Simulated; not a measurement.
SiC under load (space group F-43m), the program with PBE with spin-orbit coupling, rigid bands. Condition of this run: hydrostatic pressure of -5 GPa (compression positive) (the target of the relaxation). Band gap 1.38 eV, N_c = 1.44e19 cm⁻³ and N_v = 1.30e20 cm⁻³ at 300 K, conductivity masses of 0.303 mₑ (electrons) and 0.703 mₑ (holes). Take k_BT = 0.02585 eV.

Q: Find the intrinsic carrier density and the intrinsic Fermi level.

A: n_i = √(N_c N_v) exp(−E_g/2k_BT) = 4.33e19 × exp(−26.69) = 1.1e8 cm⁻³. The level lies (k_BT/2) ln(N_v/N_c) = 28 meV from mid-gap (positive towards the conduction band). Each 0.1 eV added to the gap lowers n_i by a factor of 6.9.

Q: A film of it is 3 nm thick. Estimate the confinement energies in an infinite well.

A: ħ²π²/(2m t²) = 0.376 eV·nm²/(m/mₑ × t²) gives 138 meV for electrons and 59.4 meV for holes, so the gap would widen to about 1.58 eV. Finite barriers and nonparabolic bands lower this, and with several valleys or bands the heaviest mass along the normal sets the lowest level, not this average.

Q: What built-in voltage has an abrupt junction with N_A = 1e17 and N_D = 1e18 cm⁻³, all dopants ionised?

A: V_bi = E_g/e − (k_BT/e) ln(N_c N_v/(N_A N_D)) = 1.38 − 0.02585 × 9.84 = 1.13 V, for the computed gap.

Rigid bands with the computed gap; masses take one relaxation time for all states. Geometry: cell and atoms relaxed with PBEsol.
